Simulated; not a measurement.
Step 3 of the relaxation of H interstitial in beta Ga2O3, charge +1: positions (Å) and forces (eV/Å). All values below come from PBE, PAW (plane waves to 420 eV). 2×2×2 shifted k-points, no spin polarisation. The relaxation began from host sites, with small random moves. Other starts of this defect can end lower.

```
121
Lattice="12.4550 0.0000 0.0019 0.0000 9.2503 0.0000 -2.7845 0.0000 11.4200" Properties=species:S:1:pos:R:3:forces:R:3 pbc="T T T"
Ga     0.0122    -0.0035     4.5439   -0.0201    0.0133   -0.0076
Ga     1.5282     1.5390     1.7942   -0.1651    0.0722    0.0129
Ga     3.2835    -0.0143     3.9356   -0.0336    0.1224    0.0025
Ga     4.7531     1.6148     1.2368   -0.0102   -0.0671   -0.2953
Ga     6.2506     1.5427     4.5363   -0.1623    0.0814    0.1121
Ga     7.8063    -0.0072     1.8031    0.5325    0.0603    0.4856
Ga     9.5323     1.5393     3.9220    0.0031    0.0846    0.0660
Ga    11.0570    -0.0022     1.1761    0.0786    0.0246   -0.0865
O     -0.9861     1.5397     4.2508    0.0535   -0.0027    0.0043
O      1.8984     0.0056     0.6277   -0.0252   -0.0559   -0.0036
O      1.3794    -0.0051     3.2290   -0.0053   -0.0188   -0.0010
O      3.4221     1.5510     2.5129    0.1745   -0.0919    0.0598
O      2.9489     1.5423     5.0909    0.0028   -0.0776    0.0664
O      5.8659     0.0407     1.3248   -0.0735    0.4557   -1.2553
O      5.2405     0.0060     4.2124    0.0796   -0.0594   -0.1197
O      8.0340     1.5033     0.6131    0.2132    0.5030   -0.1613
O      7.6059     1.5413     3.2373    0.1108   -0.1042   -0.2680
O      9.7001    -0.0020     2.4940   -0.1452   -0.0046   -0.0138
O      9.1784    -0.0040     5.0923   -0.0243    0.0460   -0.0368
O     12.0471     1.5453     1.4670    0.0473   -0.0543    0.0103
Ga    -1.4000    -0.0014    10.2603    0.0484    0.0072    0.0504
Ga     0.1386     1.5413     7.5021   -0.0405    0.0309   -0.0354
Ga     1.8410    -0.0155     9.5881   -0.2794    0.1697    0.0251
Ga     3.4329     1.5428     6.8771   -0.0832    0.0740    0.1078
Ga     4.9118     1.6218    10.1839    0.4138    0.0918    0.5433
Ga     6.3903    -0.0041     7.4876    0.0016    0.0135   -0.0320
Ga     8.1485     1.5448     9.6285    0.1027    0.0013    0.0202
Ga     9.6617    -0.0017     6.8848    0.0004   -0.0035    0.0486
O     -2.3751     1.5460     9.9595   -0.0724    0.0212   -0.0018
O      0.5005    -0.0041     6.3405   -0.0129    0.0092    0.0426
O     -0.0378    -0.0062     8.9381    0.0578    0.0438   -0.0263
O      2.0721     1.5355     8.2211    0.0209   -0.0971   -0.0989
O      1.6581     1.5008    10.8316   -0.2875    0.3379   -0.3362
O      4.4212     0.0016     7.2179    0.0242   -0.0305    0.1805
O      3.8361     0.0461    10.1290   -0.4328    0.5433    1.6028
O      6.7149     1.5420     6.3329   -0.0029   -0.0407   -0.0669
O      6.2417     1.5574     8.9041   -0.1257   -0.1337    0.0244
O      8.2932     0.0003     8.2033    0.0075   -0.0146   -0.0451
O      7.7714     0.0054    10.8019    0.0207    0.0133    0.0056
O     10.6564     1.5400     7.1853   -0.0230    0.0194   -0.0177
Ga     0.0150     3.0828     4.5396   -0.0258   -0.0308    0.0854
Ga     1.5362     4.6261     1.8018    0.0073   -0.0016   -0.0472
Ga     3.2895     3.0893     3.9345   -0.0399    0.0851    0.0125
Ga     4.8099     4.6345     1.1796    0.2104   -0.1045   -0.0708
Ga     6.2309     4.6247     4.5448    0.0185   -0.0237   -0.0935
Ga     7.7608     3.1152     1.8285   -0.0017   -0.4701   -0.2968
Ga     9.5320     4.6222     3.9264    0.0173    0.0463   -0.0171
Ga    11.0546     3.0872     1.1733   -0.1391   -0.0206    0.0057
O     -0.9800     4.6243     4.2474   -0.0473    0.0079   -0.0085
O      1.8994     3.0839     0.6257    0.0032   -0.0394    0.0518
O      1.3750     3.0904     3.2280    0.0368   -0.0253   -0.0253
O      3.4605     4.6210     2.4911   -0.0800    0.0483    0.0692
O      2.9514     4.6339     5.0923    0.0069   -0.0303   -0.0379
O      5.8279     3.0873     1.4651   -0.1451    0.3065    0.1275
O      5.2370     3.0803     4.2362    0.0408   -0.0313    0.0541
O      8.1051     4.6234     0.6289    0.0475    0.0722   -0.0176
O      7.5997     4.6195     3.2247    0.0135    0.0758    0.0956
O      9.6758     3.0748     2.4839    0.0818    0.0030   -0.0081
O      9.1814     3.0873     5.0892   -0.0146   -0.0744    0.0020
O     12.0494     4.6247     1.4636    0.0506    0.0368    0.0124
Ga    -1.3874     3.0918    10.2572    0.0972   -0.0187   -0.0288
Ga     0.1345     4.6240     7.4975    0.0622    0.0212    0.0422
Ga     1.8935     3.1046     9.5997    0.2609   -0.4174    0.3773
Ga     3.4382     4.6270     6.8790   -0.0408   -0.0078    0.1256
Ga     4.8655     4.6359    10.2476   -0.1185    0.0359    0.1047
Ga     6.3784     3.0861     7.4977    0.0507    0.1403   -0.0780
Ga     8.1349     4.6259     9.6271   -0.0295    0.0317    0.0168
Ga     9.6572     3.0826     6.8849    0.0473    0.0119    0.0027
O     -2.3807     4.6299     9.9583   -0.0301    0.0019   -0.0004
O      0.4978     3.0801     6.3427   -0.0117   -0.0041   -0.0673
O     -0.0091     3.0791     8.9477   -0.0734   -0.0471   -0.0267
O      2.0731     4.6157     8.2058   -0.0374    0.0889   -0.1179
O      1.5772     4.6113    10.7988   -0.0708    0.1621    0.0017
O      4.4274     3.0830     7.1945    0.0070   -0.0472   -0.0479
O      3.8601     3.0971     9.9710   -0.1919    0.2281   -0.1926
O      6.7163     4.6296     6.3351   -0.0022   -0.0475   -0.0287
O      6.2120     4.6315     8.9297    0.0757   -0.0104   -0.0168
O      8.2974     3.0897     8.2017   -0.0274   -0.0228   -0.0204
O      7.7722     3.0798    10.7988   -0.0100    0.0088   -0.0065
O     10.6554     4.6256     7.1818   -0.0200    0.0164   -0.0113
Ga     0.0120     6.1672     4.5424    0.0793   -0.0257   -0.0177
Ga     1.5373     7.7051     1.7984   -0.0023    0.0450   -0.0448
Ga     3.2992     6.1723     3.9157    0.0156   -0.1259    0.0194
Ga     4.8230     7.6866     1.1559   -0.2717   -0.0165    0.2683
Ga     6.2389     7.7109     4.5362   -0.0534   -0.0381    0.0014
Ga     7.7763     6.1621     1.8075   -0.0578   -0.1448    0.0157
Ga     9.5244     7.7107     3.9262    0.1230   -0.1199    0.0504
Ga    11.0517     6.1668     1.1747    0.0183    0.0182   -0.0442
O     -0.9850     7.7048     4.2486   -0.0232    0.0456   -0.0007
O      1.8949     6.1699     0.6246    0.0197   -0.0145    0.0289
O      1.3836     6.1679     3.2225    0.0108    0.0491    0.0367
O      3.4755     7.7221     2.4915    0.1266    0.0303   -0.1214
O      2.9491     7.7042     5.0986    0.0112    0.0358   -0.0773
O      5.8272     6.1666     1.4690   -0.0144    0.0656    0.0210
O      5.2422     6.1692     4.2401   -0.0172    0.0324    0.0307
O      8.0883     7.6968     0.6364    0.0940    0.1015   -0.0196
O      7.6039     7.7071     3.2247   -0.0338    0.1409   -0.1211
O      9.6869     6.1634     2.4867   -0.0408    0.0343    0.0712
O      9.1740     6.1656     5.0861   -0.0006    0.0042    0.0361
O     12.0558     7.7084     1.4667   -0.0506   -0.0112   -0.0117
Ga    -1.3826     6.1708    10.2512    0.0375   -0.0247    0.0207
Ga     0.1321     7.7017     7.5000   -0.0260   -0.0529   -0.0367
Ga     1.9058     6.1541     9.6161   -0.0398   -0.0500    0.0853
Ga     3.4305     7.7065     6.8843   -0.0135   -0.0156    0.0957
Ga     4.8687     7.6789    10.2643    0.2815   -0.0744   -0.0831
Ga     6.3776     6.1687     7.4986   -0.0486   -0.0795    0.0381
Ga     8.1270     7.7129     9.6323    0.1079   -0.0285    0.0254
Ga     9.6502     6.1659     6.8851    0.0364   -0.0324   -0.0385
O     -2.3842     7.7084     9.9607   -0.0653   -0.0046   -0.0148
O      0.5058     6.1650     6.3386   -0.0252    0.0136   -0.0123
O     -0.0110     6.1672     8.9395    0.0062    0.0020   -0.0370
O      2.0685     7.7120     8.2157    0.0925    0.1037   -0.0651
O      1.5884     7.7058    10.7947   -0.0663    0.0267   -0.1802
O      4.4260     6.1709     7.1914    0.0554   -0.0020   -0.0245
O      3.8466     6.1720     9.9599    0.0585    0.0259   -0.0185
O      6.7212     7.7075     6.3288   -0.0375    0.0514    0.0173
O      6.2046     7.7238     8.9343   -0.1642    0.0575    0.0733
O      8.2890     6.1678     8.1999   -0.0695    0.0618    0.0179
O      7.7739     6.1723    10.7989   -0.0118   -0.0200    0.0087
O     10.6531     7.7041     7.1826   -0.0051    0.0025   -0.0133
H      6.2628     0.4060    -0.0267    0.0180   -2.0022   -0.4610
```

The cell's energy here lies 0.95 eV above the relaxed end, reached after 9 steps.
